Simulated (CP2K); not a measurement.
## A series of runs on CaB2O4 (Pbcn, 28 atoms in the cell)

```
Ca(BO2)2
1.0
   11.71136     0.00000     0.00000
    0.00000     4.32109     0.00000
    0.00000     0.00000     6.24942
Ca B O
4 8 16
Direct
  0.00000   0.26400   0.25000
  0.50000   0.23600   0.75000
  0.00000   0.73600   0.75000
  0.50000   0.76400   0.25000
  0.19700   0.84700   0.12500
  0.80300   0.84700   0.37500
  0.30300   0.65300   0.62500
  0.69700   0.65300   0.87500
  0.80300   0.15300   0.87500
  0.19700   0.15300   0.62500
  0.69700   0.34700   0.37500
  0.30300   0.34700   0.12500
  0.08900   0.72200   0.11100
  0.91100   0.72200   0.38900
  0.41100   0.77800   0.61100
  0.58900   0.77800   0.88900
  0.91100   0.27800   0.88900
  0.08900   0.27800   0.61100
  0.58900   0.22200   0.38900
  0.41100   0.22200   0.11100
  0.20800   0.16700   0.13900
  0.79200   0.16700   0.36100
  0.29200   0.33300   0.63900
  0.70800   0.33300   0.86100
  0.79200   0.83300   0.86100
  0.20800   0.83300   0.63900
  0.70800   0.66700   0.36100
  0.29200   0.66700   0.13900
```

Base run A: PBEsol, GPW, DZVP-MOLOPT-SR-GTH basis, GTH-PBE potentials (GTH_POTENTIALS) in CP2K, self-consistent single point.

Its settings: CUTOFF = 500 Ry; REL_CUTOFF = 50 Ry; SMEAR/METHOD = FERMI_DIRAC; ELECTRONIC_TEMPERATURE = 1578.21 K; KPOINTS/SCHEME = MONKHORST-PACK 2 5 4; GAMMA_CENTERED = T; XC_FUNCTIONAL = PBE:PBESOL; Ca/BASIS_SET = DZVP-MOLOPT-SR-GTH-q10; Ca/POTENTIAL = GTH-PBE-q10; B/BASIS_SET = DZVP-MOLOPT-SR-GTH-q3; B/POTENTIAL = GTH-PBE-q3; O/BASIS_SET = DZVP-MOLOPT-SR-GTH-q6; O/POTENTIAL = GTH-PBE-q6; METHOD = GPW; EPS_DEFAULT = 1e-10; NGRIDS = 5; SCF_GUESS = ATOMIC; EPS_SCF = 1e-07; MAX_SCF = 100; ADDED_MOS = 26.

The starting cell comes from a database of published, mostly measured structures (it also holds non-ambient and calculated ones), without a prior relaxation at this level. Its lattice was rescaled by a random factor within 2.5 % of one. Values carry the incompleteness of an atom-centred basis. In runs A and D the potentials were made for another functional (PBE) than the one used; in B and C they match it. In the base run, forces exceed 1 eV/Å.

Total energies depend on the potentials, the functional and any Hubbard or dispersion term, so they are compared only between runs that share all of them.

| run | change | pressure (GPa) | largest force (eV/Å) | gap on the mesh (eV) |
|---|---|---|---|---|
| A | base | -0.39 | 2.823 | 4.819 |
| B | XC_FUNCTIONAL: PBE:PBESOL → PADE; Ca/POTENTIAL: GTH-PBE-q10 → GTH-PADE-q10; B/POTENTIAL: GTH-PBE-q3 → GTH-PADE-q3; O/POTENTIAL: GTH-PBE-q6 → GTH-PADE-q6 [LDA (Pade form)] | -6.27 | 2.804 | 4.747 |
| C | XC_FUNCTIONAL: PBE:PBESOL → BLYP; Ca/POTENTIAL: GTH-PBE-q10 → GTH-BLYP-q10; B/POTENTIAL: GTH-PBE-q3 → GTH-BLYP-q3; O/POTENTIAL: GTH-PBE-q6 → GTH-BLYP-q6 [BLYP] | 3.97 | 2.895 | 5.132 |
| D | XC_FUNCTIONAL: PBE:PBESOL → GGA_X_WC + GGA_C_PBE [Wu-Cohen GGA] | -0.62 | 2.827 | 4.840 |

Run C against A: The pressure goes from -0.39 to 3.97 GPa, the largest force goes from 2.823 to 2.895 eV/Å and the gap on the mesh goes from 4.819 to 5.132 eV.

Run D against A: The pressure goes from -0.39 to -0.62 GPa, the largest force hardly changes (2.823 to 2.827 eV/Å) and the gap on the mesh goes from 4.819 to 4.840 eV.

Left out of this page: 3 runs of the series held back from this collection; 3 runs of the series unsound by tests on forces, stress, charge or solver warnings.
